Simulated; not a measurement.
WSe2 on MoSe2 (MoSe2 trigonal-prismatic (1H); WSe2 trigonal-prismatic (1H); facing atoms over hollows or bridges; layers strained to one cell), space group P3m1.

The geometry comes from a PBE+D3(BJ) relaxation.

```yaml
crystal:
  lattice:
    - [3.28228, 0.00000, 0.00000]
    - [-1.64114, 2.84254, 0.00000]
    - [0.00000, 0.00000, 27.80000]
  atoms:
    - { symbol: Se, position: [0.66667, 0.33333, 0.32475] }
    - { symbol: Mo, position: [0.33333, 0.66667, 0.38496] }
    - { symbol: Se, position: [0.66667, 0.33333, 0.44515] }
    - { symbol: Se, position: [0.33333, 0.66667, 0.55409] }
    - { symbol: W, position: [0.66667, 0.33333, 0.61469] }
    - { symbol: Se, position: [0.33333, 0.66667, 0.67529] }
```

Method: HSE06 (plane waves to 420 eV, PAW). No spin–orbit coupling; the runs are not spin-polarised; with elements this heavy it can move edges by tenths of an eV. Its k-point mesh 9×9×1, Fermi–Dirac width 0.01 eV. HSE06 ran on meshes of its own (9×9×1); its edges and gaps are taken over the mesh and over extra points off it, mostly where PBE has its edges. A dipole correction is on.

### Question
List the levels next to the gap at (0.167, 0.167, 0.000) of this cell's own (folded) zone, from the top of the valence band (the table ends after a fixed count of bands, which can cut a degenerate set).

### Answer
| band | E − E_v (eV) |
|---|---|
| v4 | -1.698 |
| v3 | -1.546 |
| v2 | -1.177 |
| v1 | -1.026 |
| c1 | 1.692 |
| c2 | 2.231 |
| c3 | 2.550 |
| c4 | 2.761 |
